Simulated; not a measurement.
**Energy of HfO2 (space group No. 164) less that of HfO2 (space group No. 14), by level of theory**

The No. 164 cell is a hypothetical layered structure of the CdI2 type; No. 14 is monoclinic HfO2. No measured value is used here.

Task: Put these levels in order of the energy of HfO2 (space group No. 164) less that of HfO2 (space group No. 14) that they give for HfO2, smallest first: PBE, PBE-D3(BJ), PBEsol.

Result: PBE (227 meV/atom), PBEsol (275 meV/atom), PBE-D3(BJ) (280 meV/atom)

Density-functional levels without +SOC have no spin–orbit coupling. Each level is taken at its own relaxed cell. The program's density-functional and Hartree–Fock values are scalar-relativistic unless marked +SOC, with PAW data made under PBE.
